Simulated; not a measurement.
A periodic model of amorphous Si16Al2O37 on silicon (001): the first 32 atoms (Si32) started as the crystal, and the film has two interfaces. The film was packed at random, melted and quenched on the CHGNet potential while the crystal's atoms were held, annealed with the faces free, and all was then relaxed with DFT. O atoms were pushed apart under 1.9 Å during the dynamics, to hinder bonds among them. The hot cell started wider than the set density and was brought back towards it in steps. It is the lowest in DFT energy of 4 quenches. It is a model cell: composition and starting density were chosen by hand. No dispersion term was used. The lateral cell is the crystal's; c was relaxed. The relaxation (PBE, scalar-relativistic without spin-orbit coupling (plane waves to 420 eV, PAW)) ran on a 2×2×1 Γ-centred mesh; on a 3×3×1 Γ-centred mesh force components of up to 0.06 eV/Å and stress components of up to 1.0 GPa stay. A PBE run seeded with moments lost them. It is one small, fast-quenched sample.

```
Al2O37Si48
1.0
    7.73575     0.00000     0.00000
    0.00000     7.73575     0.00000
    0.00000     0.00000    25.16382
Si Al O
48 2 37
Direct
  0.23526   0.91686   0.01872
  0.24957   0.59970   0.01623
  0.79795   0.10152   0.00300
  0.76967   0.50632   0.01299
  0.99884   0.02311   0.06793
  0.00882   0.52635   0.06931
  0.47310   0.01399   0.06852
  0.50682   0.52810   0.06372
  0.00221   0.27092   0.12132
  0.99266   0.77270   0.12261
  0.48978   0.27490   0.11902
  0.51228   0.76950   0.12331
  0.24376   0.27399   0.17599
  0.25090   0.77117   0.17368
  0.74435   0.26471   0.17363
  0.75661   0.76702   0.17979
  0.24459   0.01956   0.22792
  0.24273   0.52271   0.22930
  0.75079   0.01942   0.23214
  0.75182   0.51106   0.23015
  0.00659   0.04157   0.28752
  0.99612   0.53498   0.28706
  0.48844   0.98227   0.28101
  0.49689   0.48241   0.27991
  0.05092   0.29532   0.34376
  0.95056   0.79352   0.34101
  0.53648   0.22693   0.33243
  0.43921   0.72063   0.33300
  0.33507   0.31928   0.39413
  0.18866   0.73122   0.39565
  0.78148   0.28013   0.38717
  0.66789   0.80332   0.38598
  0.21250   0.58492   0.60757
  0.41769   0.99887   0.45369
  0.19910   0.97061   0.89185
  0.55201   0.24769   0.71017
  0.69417   0.42524   0.80869
  0.58962   0.48465   0.42913
  0.83466   0.80815   0.92365
  0.99615   0.39930   0.79967
  0.53389   0.74209   0.84640
  0.74082   0.30251   0.48310
  0.52621   0.86326   0.72376
  0.88799   0.76146   0.57945
  0.58683   0.02818   0.56077
  0.61269   0.57387   0.64554
  0.05340   0.54952   0.49946
  0.13402   0.27219   0.68477
  0.27313   0.01617   0.65149
  0.18709   0.59690   0.89233
  0.86037   0.99807   0.94965
  0.66116   0.20991   0.53641
  0.02878   0.77036   0.89781
  0.34808   0.23142   0.69389
  0.62648   0.05078   0.71372
  0.67192   0.68023   0.44022
  0.93222   0.37837   0.49999
  0.57200   0.53366   0.84961
  0.94135   0.71962   0.51789
  0.14627   0.46177   0.83908
  0.12501   0.45345   0.65024
  0.63629   0.71123   0.69391
  0.55773   0.33930   0.76785
  0.06280   0.30607   0.74522
  0.24991   0.98586   0.95573
  0.60590   0.02843   0.01658
  0.83929   0.28409   0.83073
  0.64126   0.37427   0.66610
  0.76710   0.93254   0.58158
  0.08569   0.76664   0.61073
  0.34285   0.19690   0.45016
  0.44261   0.04343   0.60641
  0.23525   0.52217   0.95536
  0.52500   0.82052   0.78719
  0.13438   0.57498   0.43970
  0.25314   0.88205   0.43676
  0.34302   0.76583   0.87540
  0.68621   0.83782   0.87898
  0.41925   0.60586   0.61937
  0.78692   0.30823   0.98744
  0.78116   0.65046   0.96361
  0.33085   0.86957   0.70085
  0.20041   0.51948   0.54570
  0.84852   0.54973   0.78251
  0.76966   0.60362   0.60303
  0.58256   0.98294   0.41240
  0.48538   0.93342   0.51139
```

Cut-offs for bonds: Si-Si 2.60 Å, Si-Al 2.55 Å, Si-O 2.16 Å, Al-Al 2.66 Å, Al-O 2.24 Å, O-O 1.58 Å. Two cations that share two anions don't count as bonded, nor two that share one unless they lie closer than Si-Si 2.38 Å, Si-Al 2.48 Å, Al-Al 2.59 Å. Bonds from atoms of the crystal to atoms of the film: 13 Si-O, 3 Si-Si.

At PBE the highest filled and lowest empty level of the cell lie 1.00 eV apart on a 3×3×1 Γ-centred mesh and 0.96 eV at the zone centre alone. Single points at the zone centre follow on the same geometry (r2SCAN at 500 eV). Shares are charges in the atoms' smoothed Voronoi cells, summed over 1 Å slices within the crystal's planes.

Problem. What gap do r2SCAN give at the zone centre, and where do the two edge levels lie?

Solution. 
| functional | gap at the zone centre (eV) | share of the highest filled level in the crystal's slices | share of the lowest empty level there |
|---|---|---|---|
| PBE | 0.96 | 0.91 | 0.82 |
| r2SCAN | 1.19 | 0.86 | 0.82 |
At r2SCAN the highest filled level lies in the crystal and the lowest empty one in the crystal. With both there, this is a gap of the thin crystal layer with its faces, not of the bulk crystal.
